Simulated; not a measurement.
In a bare Al wire along [110], 19 atoms a period, spin-degenerate bands cross the Fermi level 13 times between Γ and the zone edge.

Calculation: PBE (plane waves to 420 eV, PAW). Mesh 1×1×22. No spin polarisation. Periodic along z alone, with about 11 Å of vacuum beside it. An idealised model, cut from the bulk lattice and relaxed: its period is 2.717 Å, against 2.857 Å along [110] in bulk Al. It keeps the symmetry of its start and a single repeat unit in the cell, so it need not be a minimum against all distortions.

Q: What are the conductance and the two-terminal resistance of a perfect, endless piece?

A: Each crossing on the half of the zone with k > 0 has a partner at −k, so it gives one mode in each direction. Counting spin there are 26 modes, each carrying e²/h = 38.74 μS. G = 26 × 38.74 = 1007.2 μS and R = 1/G = 0.99 kΩ, whatever the length. Scattering by phonons, roughness and contacts can only raise R.
